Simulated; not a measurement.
Start from Si in the diamond structure (space group Fd-3m, No. 227).

```
CELL_PARAMETERS angstrom
      0.00000     2.73515     2.73515
      2.73515     0.00000     2.73515
      2.73515     2.73515     0.00000
ATOMIC_POSITIONS crystal
  Si 0.00000 0.00000 0.00000
  Si 0.25000 0.25000 0.25000
```

Cartesian axes are those of the cell as printed.

Computed with Kohn–Sham DFT with the PBE functional, run with PAW and 420 eV plane waves, no spin-orbit coupling.

Strains are applied to the cell and any free atomic positions relax.

One change was made to it. Results:

```tsv
quantity	base	after
smallest direct gap	2.55 eV	2.15 eV
valence-band top at Γ (three highest levels, from the VBM)	0.00, 0.00, 0.00 eV	0.00, -0.20, -0.35 eV
```

Task: Name the change that was made.
A. tensor shear ε_xy = +2.00 %
B. tensor shear ε_xy = +0.86 %
C. tensor shear ε_xy = +1.71 %

Result: A, tensor shear ε_xy = +2.00 %. For comparison, the valence-band top at Γ in the other runs: tensor shear ε_xy = +1.71 % gives 0.00, -0.16, -0.30 eV; tensor shear ε_xy = +0.86 % gives 0.00, -0.08, -0.15 eV.

Whether these cells are dynamically stable was not tested. The zero or small gap of Si under tensor shear ε_xy = +2.00 % can change with the level of theory.
